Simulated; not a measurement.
Unnamed-code run on GaN (P3m1, 4 atoms in the cell): self-consistent single point.

Level of theory: PBEsol, PAW files made with PBE (plane waves; the unnamed code).

The change in words: 1 x 1 x 1 supercell, one N atom moved by 0.02 angstrom along z. Reference geometry:
```xyz
4
Lattice="1.5902 -2.7543 0.0000 1.5902 2.7543 0.0000 0.0000 0.0000 5.1744" Properties=species:S:1:pos:R:3 pbc="T T T"
Ga     1.5902    -0.9181     2.5872
Ga     1.5902     0.9181     0.0000
N      1.5902    -0.9181     4.5380
N      1.5902     0.9181     1.9508
```

Reference input (self-consistent single point, DFT, PBEsol, plane waves, PAW files made with PBE): basis.ecutwfc = 30.9 Ry; kpoints.mp_grid.grid = 9 9 5; hamiltonian.xc = pbesol; hamiltonian.pseudopotentials = {kind: paw} (the program's default PAW files); scf.occupations.method = fermi_dirac; scf.occupations.width = 0.0015 Ry. This run's input differs from it in these lines:

```diff
@@ -9,3 +9,3 @@
     - { symbol: Ga, position: [0.333333, 0.666667, 0.000000] }
-    - { symbol: N, position: [0.666667, 0.333333, 0.877000] }
+    - { symbol: N, position: [0.666667, 0.333333, 0.880865] }
     - { symbol: N, position: [0.333333, 0.666667, 0.377000] }
```

Log, with long lists cut:

```
SCF iter   1: F=—  HF=-8246.865794 eV  |F-HF|=—  |Δ(HF+E_count)|=         —  Δρ=1.05e-1  dr2=4.23e0  ethr=3.10e-3  ⟨swp⟩=4.8  Hψ=4490  notcnv=0
all-band conjugate gradients solve this SCF's bands
preconditioner: auto → Resta (q_TF=auto, 2.626 Å⁻¹)
SCF iter   2: F=—  HF=-8245.819435 eV  |F-HF|=—  |Δ(HF+E_count)|=    1.05e0  Δρ=4.58e-2  dr2=5.04e-1  ethr=3.10e-3  ⟨swp⟩=2.1  Hψ=2239  notcnv=0
   [... lines left out ...]
SCF iter   6: F=—  HF=-8245.696351 eV  |F-HF|=—  |Δ(HF+E_count)|=   5.67e-4  Δρ=8.12e-4  dr2=2.13e-4  ethr=4.69e-6  ⟨swp⟩=2.9  Hψ=2028  notcnv=0
SCF iter   7: F=—  HF=-8245.696437 eV  |F-HF|=—  |Δ(HF+E_count)|=   8.67e-5  Δρ=1.56e-4  dr2=1.06e-5  ethr=5.92e-7  ⟨swp⟩=2.0  Hψ=1755  notcnv=0
SCF iter   8: F=—  HF=-8245.696431 eV  |F-HF|=—  |Δ(HF+E_count)|=   6.61e-6  Δρ=3.93e-5  dr2=6.60e-7  ethr=2.95e-8  ⟨swp⟩=2.0  Hψ=1999  notcnv=0
SCF iter   9: F=-8245.696431 eV  HF=-8245.696431 eV  |F-HF|=1.91e-9  |Δ(HF+E_count)|=   1.53e-9  Δρ=8.36e-6  dr2=2.95e-8  ethr=2.78e-10  ⟨swp⟩=5.1  Hψ=5032  notcnv=0
SCF 1 converged in 9 iterations: F = -8245.696431 eV  dr2 = 2.95e-8
Free energy (F): -8245.696431 eV
Internal energy: -8245.696431 eV  (E = F + TS)
E sigma→0 (E₀):  -8245.696431 eV
Fermi energy:    10.621338 eV
--- Forces (eV/Å), atoms counted from 1 ---
  atom   1  Ga     0.00000000     0.00000000     0.13829212
  atom   2  Ga    -0.00000000     0.00000000     0.10328681
  atom   3  N      0.00000000     0.00000000    -0.35213260
  atom   4  N     -0.00000000     0.00000000     0.11056316
--- Stress (GPa, compression-positive) ---
        0.963173       0.000000      -0.000000
        0.000000       0.963173       0.000000
        0.000000      -0.000000       0.243987
  P = ⅓ Tr σ = 0.7234 GPa (7.234 kbar)
  The stress holds the Pulay correction. Without it, at fixed plane waves, as pw.x and ABINIT print it: P = 0.4239 GPa
```

The run converged in 9 iterations. Against the reference run the free energy is nearly the same (within 1 meV/atom), the pressure stays near 0.72 GPa while the zz stress (positive for compression) goes from 0.91 to 0.24 GPa, the largest force goes from 0.010 to 0.352 eV/Å and the gap on the mesh goes from 1.907 to 1.919 eV.

The starting cell has typed, rounded lattice constants, without a prior relaxation at this level. Its lattice was rescaled by up to half a per cent. For this run, on top of that: 1 x 1 x 1 supercell, one N atom moved by 0.02 angstrom along z. The unnamed code's pressure includes its estimate of the finite-basis (Pulay) stress.

Keys are those of the unnamed code.
